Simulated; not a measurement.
The reference is VO$_{2}$ in the rutile structure (space group P4_2/mnm, No. 136; a = 4.5364 Å, c = 2.8019 Å; ferromagnetic).

The values are results of PBEsol, spin-orbit coupling left out, not measurements.

Base values:

The largest site moment is 0.79 μB and the pressure is 0.0 GPa.

Modification: an isotropic linear strain of −0.90 %, atoms relaxed at fixed cell.

How does this affect the largest site moment and pressure?

The largest site moment stays essentially unchanged (0.79 μB against 0.76 μB); the pressure (mean of the normal stresses, compression positive) goes from zero to 7.2 GPa.

The magnetic state is the one reached from the starting moments; the real material's order can differ, and small cells can't hold many antiferromagnetic ones. Whether these cells are dynamically stable was not tested. No Hubbard U is applied, and correlation can decide whether such a compound is a metal. The base started in P2_1/c and relaxed to P4_2/mnm at this level.
